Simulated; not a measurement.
# 4H silicon carbide (0 0 1) on anatase TiO2 (0 0 1) (film strained to the substrate, started from cuts of the bulks and a machine-learned relaxation; metallic at this level, with no gap by band count; slabs Ti24O48 and Si40C40, both on their formulas)

A periodic stack without vacuum, 4H silicon carbide (0 0 1) on anatase TiO2 (0 0 1) (film strained to the substrate, started from cuts of the bulks and a machine-learned relaxation; metallic at this level, with no gap by band count; slabs Ti24O48 and Si40C40, both on their formulas): substrate slab Ti24O48, film Si40C40, surface cells [[-2, 1], [-1, -1]] and [[-1, 2], [-2, -1]], film strained by +0.2 and +4.2 %, outermost planes O/O and Si/C as cut, which need not be the usual terminations.

The start was prepared with a machine-learned potential, and the result is one local minimum, with the in-plane cell held and forces under 0.04 eV/Å; the film can end far from its bulk form.

Values marked by level come from PBE (plane waves to 420 eV, PAW); HSE06 (plane waves to 420 eV, PAW). Geometries and values that name no level are of the first. The geometry and offsets come from runs without spin polarisation, though the stack keeps a moment and lies slightly lower when spin is allowed. Spin–orbit coupling is left out; PBE gaps are too small against experiment. Its k-point mesh 3×5×1, Fermi–Dirac width 0.05 eV. HSE06 ran on meshes of its own (5×5×7, 6×6×2); its edges and gaps are taken over the mesh and over extra points off it, mostly where PBE has its edges.

```
Item                                                                                                                                                           Result
-----------------------------------------------------------------------------------------------------------------------------  --------------------------------------
interface area                                                                                                                                                43.3 Å²
period                                                                                                                                                        40.81 Å
heights between the nearest atoms of the two slabs at the two interfaces                                                                              1.46 and 0.68 Å
C–Ti contacts across the interfaces within 1.22 times the sum of covalent radii                                                                        6, mean 2.44 Å
Si–Ti contacts across the interfaces within 1.22 times the sum of covalent radii                                                                       6, mean 2.86 Å
C–O contacts across the interfaces within 1.22 times the sum of covalent radii                                                                         3, mean 1.37 Å
O–Si contacts across the interfaces within 1.22 times the sum of covalent radii                                                                        2, mean 1.72 Å
two interfaces                                                                                                                 unlike, so that offsets are their mean
valence offset, film less substrate (PBE, at the middle of a substrate layer that carries a field)                                                           +1.13 eV
valence offset, film less substrate (HSE06 edges on the PBE line-up, at the middle of a substrate layer that carries a field)                                +1.54 eV
conduction offset (HSE06 edges on the PBE line-up, at the middle of a substrate layer that carries a field)                                                  +0.56 eV
spin-polarised check at this geometry                                                                                                 keeps a moment, energy -0.02 eV
slope of the mean potential energy in the substrate                                                                                                    +1.4 MV/cm × e
```

```
CELL_PARAMETERS angstrom
      8.49425     0.00011    -0.02439
      1.69890     5.09644     0.03652
     -1.81464    -1.23038    40.81107
ATOMIC_POSITIONS crystal
  Ti 0.85709 0.33309 0.02585
  Ti 0.50567 0.02812 0.03811
  Ti 0.18307 0.65989 0.02639
  Ti 0.69402 0.74661 0.20807
  Ti 0.36059 0.41239 0.20812
  Ti 0.02686 0.07928 0.20805
  O  0.86128 0.41357 0.21802
  O  0.52939 0.08162 0.21810
  O  0.19644 0.74850 0.21803
  O  0.67383 0.19932 0.04014
  O  0.34411 0.84206 0.03993
  O  0.03086 0.48172 0.03973
  O  0.66237 0.71106 0.02350
  O  0.35082 0.28960 0.00851
  O  0.99863 0.01334 0.00772
  O  0.83669 0.39937 0.07781
  O  0.49444 0.07136 0.08148
  O  0.15535 0.74134 0.07746
  Ti 0.51554 0.56958 0.14889
  Ti 0.18165 0.23739 0.14892
  Ti 0.84820 0.90366 0.14857
  Ti 0.68239 0.24183 0.08968
  Ti 0.32351 0.88316 0.09009
  Ti 0.00402 0.56000 0.08913
  O  0.50510 0.56302 0.09911
  O  0.17389 0.22908 0.09966
  O  0.83752 0.89594 0.09900
  O  0.68049 0.74623 0.15846
  O  0.35411 0.39649 0.15862
  O  0.01646 0.07320 0.15883
  O  0.68552 0.24166 0.13807
  O  0.33989 0.89358 0.13818
  O  0.01382 0.56903 0.13779
  O  0.52502 0.57808 0.19729
  O  0.19098 0.24634 0.19758
  O  0.85943 0.90806 0.19736
  Ti 0.87173 0.42302 0.26737
  Ti 0.53859 0.08990 0.26735
  Ti 0.20531 0.75682 0.26736
  Ti 0.72533 0.80990 0.44755
  Ti 0.40730 0.45138 0.44532
  Ti 0.07262 0.11967 0.44537
  O  0.93136 0.44784 0.46580
  O  0.57406 0.13488 0.44745
  O  0.23088 0.79433 0.46624
  O  0.70744 0.25753 0.27757
  O  0.37394 0.92510 0.27741
  O  0.04005 0.59234 0.27735
  O  0.70304 0.75456 0.25674
  O  0.36999 0.42140 0.25680
  O  0.03652 0.08819 0.25685
  O  0.88060 0.43253 0.31621
  O  0.54826 0.09806 0.31616
  O  0.21602 0.76259 0.31623
  Ti 0.56369 0.61107 0.38603
  Ti 0.22972 0.27870 0.38579
  Ti 0.89298 0.93812 0.38648
  Ti 0.71712 0.26526 0.32675
  Ti 0.38384 0.93319 0.32663
  Ti 0.04993 0.59988 0.32653
  O  0.55325 0.60149 0.33692
  O  0.21733 0.26649 0.33651
  O  0.88623 0.93616 0.33705
  O  0.74085 0.75855 0.39767
  O  0.38831 0.46328 0.39646
  O  0.06610 0.10537 0.39735
  O  0.72244 0.26865 0.37614
  O  0.39824 0.94891 0.37554
  O  0.05852 0.60612 0.37529
  O  0.56008 0.63902 0.43409
  O  0.23164 0.29335 0.43419
  O  0.90839 0.95033 0.43536
  Si 0.60933 0.53515 0.50422
  Si 0.04515 0.42540 0.50206
  Si 0.43058 0.22943 0.50539
  Si 0.75811 0.05885 0.50523
  Si 0.12806 0.82131 0.50206
  Si 0.61616 0.63494 0.62663
  Si 0.01607 0.43460 0.62644
  Si 0.41546 0.23369 0.62653
  Si 0.81735 0.03278 0.62659
  Si 0.21622 0.83537 0.62633
  Si 0.60553 0.29021 0.56682
  Si 0.00342 0.09251 0.56417
  Si 0.40423 0.88919 0.56368
  Si 0.80436 0.68871 0.56436
  Si 0.20505 0.49266 0.56457
  Si 0.82834 0.38425 0.68826
  Si 0.22786 0.18410 0.68834
  Si 0.62821 0.98490 0.68835
  Si 0.02851 0.78349 0.68830
  Si 0.42793 0.58471 0.68828
  C  0.60218 0.61827 0.55041
  C  0.00134 0.42444 0.54813
  C  0.40390 0.22743 0.55118
  C  0.79979 0.02422 0.55126
  C  0.20047 0.82619 0.54782
  C  0.62512 0.64667 0.67332
  C  0.02543 0.44492 0.67316
  C  0.42446 0.24539 0.67328
  C  0.82618 0.04453 0.67329
  C  0.22515 0.84544 0.67311
  C  0.61383 0.29467 0.61299
  C  0.01408 0.09622 0.61124
  C  0.41258 0.89462 0.61109
  C  0.81407 0.69341 0.61151
  C  0.21236 0.49712 0.61143
  C  0.83740 0.39517 0.73514
  C  0.23688 0.19519 0.73518
  C  0.63736 0.99616 0.73523
  C  0.03744 0.79424 0.73513
  C  0.43705 0.59611 0.73521
  Si 0.64054 0.66192 0.75001
  Si 0.04005 0.46077 0.75011
  Si 0.43959 0.26227 0.74998
  Si 0.84096 0.06087 0.74998
  Si 0.23929 0.86182 0.75004
  Si 0.66445 0.67414 0.87133
  Si 0.06605 0.47726 0.87570
  Si 0.46415 0.27739 0.87142
  Si 0.86295 0.07722 0.87523
  Si 0.26385 0.87846 0.87430
  Si 0.65352 0.33017 0.81128
  Si 0.05157 0.13409 0.81252
  Si 0.45051 0.93256 0.81133
  Si 0.85412 0.73317 0.81209
  Si 0.25041 0.53475 0.81195
  Si 0.86607 0.44016 0.93712
  Si 0.29002 0.22982 0.93673
  Si 0.66066 0.02102 0.93338
  Si 0.07190 0.83324 0.93946
  Si 0.47813 0.62681 0.92995
  C  0.65001 0.66656 0.79677
  C  0.04912 0.46581 0.79692
  C  0.44833 0.26740 0.79665
  C  0.85060 0.06550 0.79666
  C  0.24753 0.86749 0.79676
  C  0.67246 0.68520 0.91652
  C  0.07624 0.48831 0.92399
  C  0.47320 0.29144 0.91710
  C  0.86685 0.09120 0.92347
  C  0.27259 0.89350 0.92234
  C  0.66305 0.33390 0.85766
  C  0.06025 0.14007 0.86012
  C  0.45942 0.93734 0.85782
  C  0.86439 0.73792 0.85919
  C  0.25950 0.54070 0.85888
  C  0.81054 0.52763 0.98000
  C  0.41658 0.18778 0.97917
  C  0.57366 0.98606 0.97469
  C  0.08738 0.83411 0.98543
  C  0.68368 0.74500 0.99111
```
